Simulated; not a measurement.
An input (r2SCAN, PAW, 500 eV (scalar-relativistic without spin-orbit coupling)):

Input:
```yaml
crystal:
  lattice:
    - [3.764912145, 0, 0]
    - [0, 3.764912145, 0]
    - [0, 0, 3.764912145]
  atoms:
    - { symbol: N, position: [0, 0, 0] }
    - { symbol: Cu, position: [0.5, 0, 0] }
    - { symbol: Cu, position: [0, 0, 0.5] }
    - { symbol: Cu, position: [0, 0.5, 0] }
basis: { ecutwfc: 500, ecutrho_ratio: 4, xc_grid: 4, fft_grid_basis: typed }
kpoints: { mp_grid: { grid: [12, 12, 12] } }
hamiltonian:
  xc: r2scan
  dispersion: none
  pseudopotentials: { kind: paw }
scf: { occupations: { method: fermi_dirac, width: 0.05 }, convergence: { dr2_threshold: 0.0000000004 } }
output: { forces: true, stress: true }
checkpoint: { write: state.ck, write_every: 1000 }
```

Question: Which symmetry and how many k-points will the program report, and about how many plane waves at Γ?

Answer: Space group Pm-3m (ITA 221) with 48 operations, k-points 84 of 1728, and 1357 plane waves at Γ.

Question: And the final pressure?

Answer: 2.40 GPa (compression positive).

Single points use the geometry relaxed with PBEsol. Stability against distortions was not tested. The final runs are not spin-polarised. The cell is Cu3N (space group Pm-3m, No. 221).
